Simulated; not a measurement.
## Sensitivity of a calculation on a (001) slab of TaAs (cut from a parent of space group no. 109; 8 atoms in the cell) to its settings

```
TaAs
1.0
    3.45017     0.00000     0.00000
    0.00000     3.45017     0.00000
    0.00000     0.00000    20.76580
Ta As
4 4
Direct
  0.50000   0.00000   0.33535
  0.50000   0.50000   0.75922
  0.00000   0.50000   0.61793
  0.00000   0.00000   0.47664
  0.50000   0.00000   0.66465
  0.00000   0.00000   0.24078
  0.00000   0.50000   0.38207
  0.50000   0.50000   0.52336
```

Base run A: PBE, PAW files run with an electronic-structure code, self-consistent single point.

Its settings: basis.ecutwfc = 420 eV; kpoints.mp_grid.grid = 5 5 1; hamiltonian.xc = pbe; hamiltonian.pseudopotentials = {kind: paw} (the program's default PAW files); scf.occupations.method = methfessel_paxton; scf.occupations.width = 0.1 eV; efield.axis = 3; efield.dipole_correction = true.

The starting cell comes from a database of computed structures (which also holds hypothetical and non-ambient phases and stackings), without a prior relaxation at this level. The slab is cut from that crystal, and its faces are unrelaxed. Its lattice was rescaled in the plane by a random factor within 2.5 % of one. Spin-orbit coupling is off. Spin polarisation is off. In the base run, forces exceed 1 eV/Å. Without a gap this mesh is coarse (it stands for a supercell whose shortest in-plane vector is 17 Å).

ΔF is the free energy per atom less that of run A. A dash stands where there is no value to compare (another energy zero or no entropy term, no result, no spin, no clean gap, or a mesh too coarse for one). Total energies depend on the potentials, the functional and any Hubbard or dispersion term, so they are compared only between runs that share all of them.

Run A gave: largest force (eV/Å) 1.146; k-points 9.

Runs:
- B: vacuum of 18 angstrom (first run: 10 Å)
- C: hamiltonian.dispersion: default → d3bj [PBE-D3BJ]
- D: scf.occupations.method: methfessel_paxton → gaussian; scf.occupations.width: 0.1 eV → 0.2 eV
- E: kpoints.mp_grid.grid: 5 5 1 → 13 13 1
- F: scf.occupations.width: 0.1 eV → 0.3 eV
- G: kpoints.mp_grid.grid: 5 5 1 → 7 7 1; scf.occupations.width: 0.1 eV → 0.3 eV
- H: scf.mixing.preconditioner: default (the program chose LDOS) → kerker_dos
- I: scf.mixing.algorithm: default (the program chose MSR1) → msr1; scf.mixing.ndim: default → 12
- J: scf.mixing.algorithm: default (the program chose MSR1) → broyden; scf.mixing.beta: default → 0.2

What does run D change against A?

The free energy goes down by 9.8 meV/atom and the largest force goes from 1.146 to 1.129 eV/Å.

What does run E change against A?

The free energy goes down by 2.5 meV/atom and the largest force goes from 1.146 to 1.104 eV/Å.

| run | ΔF (meV/atom) | largest force (eV/Å) | k-points |
|---|---|---|---|
| A | 0.00 | 1.146 | 9 |
| B | -0.02 | 1.146 | 9 |
| C | – | 1.141 | 9 |
| D | -9.8 | 1.129 | 9 |
| E | -2.5 | 1.104 | 49 |
| F | -2.6 | 1.144 | 9 |
| G | -2.6 | 1.110 | 16 |
| H | 0.00 | 1.146 | 9 |
| I | 0.00 | 1.146 | 9 |
| J | 0.00 | 1.146 | 9 |

Keys are those of the program.
